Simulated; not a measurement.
## Step by step: reaction energy

We look at the reaction energy. Reaction: 1/2 ZnO (wurtzite) + Ag (fcc) → 1/2 Ag2O (Pn-3m) + 1/2 Zn (hcp). A negative value means that the right-hand side lies lower.

Ag2O (Pn-3m), 6 atoms in the cell; metallic (partly filled levels) with PBE. Conventional cell: a = b = c = 4.812 Å, α = β = γ = 90.00°.

ZnO (wurtzite, P6₃mc), 4 atoms in the cell. Conventional cell: a = b = 3.279 Å, c = 5.294 Å, α = β = 90.00°, γ = 120.00°.

The program with PAW potentials; structures come from PBE relaxations, nuclei static, no net charge. The program runs with its default PAW set. Other levels take these structures. The lattices are those relaxed with PBE, so at other levels the solids can be strained, which adds to the spread.

Total energies of the cells in eV, at zero smearing width. They compare only within one column; the weights balance every element.

```tsv
cell	atoms	weight	PBE+D3(BJ)	RPBE
Ag2O (Pn-3m)	6	+1	-31494.50775	-31528.42767
Zn (hcp)	2	+1	-6638.86478	-6648.86818
ZnO (wurtzite)	4	−1	-7774.55868	-7787.98909
Ag (fcc)	1	−4	-7591.11650	-7598.53381
```

PBE+D3(BJ): (-31494.50775) + (-6638.86478) − (-7774.55868) − 4 × (-7591.11650) = 5.652 eV; dividing by 4 gives 1.41 eV.

RPBE: (-31528.42767) + (-6648.86818) − (-7787.98909) − 4 × (-7598.53381) = 4.828 eV; dividing by 4 gives 1.21 eV.

What follows from the PBE+D3(BJ) value: Per mole of the reaction as written, 1.413 eV × 96.485 = 136.3 kJ.
